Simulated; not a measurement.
AlAs (F-43m), PBEsol with spin-orbit coupling, rigid bands run with an electronic-structure code: Condition of this run: hydrostatic pressure -2 GPa (the target of the relaxation). band gap 1.30 eV, N_c = 1.80e19 cm⁻³ and N_v = 2.38e19 cm⁻³ at 300 K, conductivity masses of 0.334 mₑ (electrons) and 0.600 mₑ (holes). Take k_BT = 0.02585 eV.

**Question.** What thermal injection velocity √(2k_BT/πm) limits a ballistic channel?

**Answer.** 9.31e6 cm/s for electrons and 6.95e6 cm/s for holes, a ratio of √(m_h/m_e) = 1.34, for dilute carriers.

**Question.** Find the intrinsic carrier density and the intrinsic Fermi level.

**Answer.** n_i = √(N_c N_v) exp(−E_g/2k_BT) = 2.07e19 × exp(−25.14) = 2.5e8 cm⁻³. The level lies (k_BT/2) ln(N_v/N_c) = 4 meV from mid-gap (positive towards the conduction band). Each 0.1 eV added to the gap lowers n_i by a factor of 6.9.

**Question.** A film of it is 8 nm thick. Estimate the confinement energies in an infinite well.

**Answer.** ħ²π²/(2m t²) = 0.376 eV·nm²/(m/mₑ × t²) gives 17.6 meV for electrons and 9.79 meV for holes, so the gap would widen to about 1.33 eV. Finite barriers and nonparabolic bands lower this, and with several valleys or bands the heaviest mass along the normal sets the lowest level, not this average.

Rigid, parabolic bands with the computed gap; masses take one relaxation time for all states.
